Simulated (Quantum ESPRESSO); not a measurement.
# Habitual settings against a tight run: ZnS (P6_3mc, 8 atoms in the cell)

Self-consistent single point.

```xyz
8
Lattice="3.7998 0.0000 0.0000 -1.8999 3.2907 0.0000 0.0000 0.0000 12.4227" Properties=species:S:1:pos:R:3 pbc="T T T"
Zn     1.8999     1.0969     9.3162
Zn     0.0000     2.1938     3.1048
Zn     0.0000     0.0000     6.2114
Zn     0.0000     0.0000     0.0000
S      1.8999     1.0969    11.6492
S      0.0000     2.1938     5.4378
S      0.0000     0.0000     8.5386
S      0.0000     0.0000     2.3273
```

Computed with PBE, PSlibrary PAW (PBE) pseudopotentials (plane waves; Quantum ESPRESSO).

Base settings: ecutwfc = 50 Ry; ecutrho = 300 Ry; occupations = fixed; potentials = {Zn: Zn.pbe-dn-kjpaw_psl.1.0.0.UPF, S: S.pbe-n-kjpaw_psl.1.0.0.UPF}; K_POINTS = automatic 7 7 2 0 0 0; nbnd = 42; conv_thr = 1e-09 Ry; mixing_beta = 0.4.

Tight run (finer mesh or higher cutoff; not a proven limit): ecutwfc: 50 Ry → 70 Ry; ecutrho: 300 Ry → 420 Ry; conv_thr: 1e-09 Ry → 7.3e-11 Ry; K_POINTS: automatic 7 7 2 0 0 0 → automatic 10 10 3 0 0 0. It gave top of the valence band (on the code's own zero) 6.03 eV; gap on the k-point mesh 2.21 eV; pressure 2.83 GPa; largest force (vector length) 0.013 eV/Å.

Quick runs, as changes from the base:
- A: the base itself
- B: ecutwfc: 50 Ry → 25 Ry; ecutrho: 300 Ry → 150 Ry; K_POINTS: automatic 7 7 2 0 0 0 → automatic 2 2 2 0 0 0
- C: ecutwfc: 50 Ry → 30 Ry; ecutrho: 300 Ry → 180 Ry; occupations: fixed → smearing; nbnd: 42 → default; pseudopotentials: {Zn: Zn.pbe-dn-kjpaw_psl.1.0.0.UPF, S: S.pbe-n-kjpaw_psl.1.0.0.UPF} → {Zn: Zn.pz-dn-kjpaw_psl.1.0.0.UPF, S: S.pz-n-kjpaw_psl.1.0.0.UPF}; K_POINTS: automatic 7 7 2 0 0 0 → automatic 6 6 6 0 0 0; smearing: default → fd; degauss: default → 0.019992 Ry [LDA (PZ)]
- D: ecutwfc: 50 Ry → 40 Ry; ecutrho: 300 Ry → 240 Ry; occupations: fixed → smearing; nbnd: 42 → default; conv_thr: 1e-09 Ry → 7.3e-06 Ry; pseudopotentials: {Zn: Zn.pbe-dn-kjpaw_psl.1.0.0.UPF, S: S.pbe-n-kjpaw_psl.1.0.0.UPF} → {Zn: Zn.pz-dn-kjpaw_psl.1.0.0.UPF, S: S.pz-n-kjpaw_psl.1.0.0.UPF}; K_POINTS: automatic 7 7 2 0 0 0 → automatic 2 2 2 1 1 1; smearing: default → gauss; and 1 further keys [LDA (PZ)]

Energies are extrapolated to zero smearing width, which holds to low order in the width alone (under cold and Methfessel-Paxton smearing the free energy itself is taken).

Dashes: energy of C, D, another energy zero; pressure of D, not trusted under this conv_thr with d or f elements; gap of D, left out as unsure on this mesh or at this smearing.

Gaps are read on each run's own mesh, which may miss the band edges.

† marks runs with another functional, U, potentials or spin treatment: their distance from the tight run is not a convergence error alone.

The count of work is k-points × plane waves × bands × iterations; it is no time. Core times come from one kind of shared machine and are given to one figure; runs under 30 s give none.

The starting cell comes from a database of computed structures (which also holds hypothetical and non-ambient phases and stackings), without a prior relaxation at this level. Its lattice was rescaled by a random factor within 2.5 % of one.

```tsv
run	energy less tight (meV/atom)	pressure less tight (GPa)	largest miss in a force vector (eV/Å)	gap on the mesh less tight (eV)	count of work / tight	core time / tight (rough)
A	25.3	-0.82	0.001	-0.003	0.29	0.4
B	3361.5	-131.38	0.258	0.042	0.026	0.1
C†	–	-39.77	0.005	-0.220	0.22	0.2
D†	–	–	0.073	–	0.017	0.08
```

Among the runs at the tight run's level, the energy misses run from 25.3 to 3361.5 meV/atom.

Left out of this page: 2 runs of the series outside the window shown, repeating another row's setting, or not comparable.
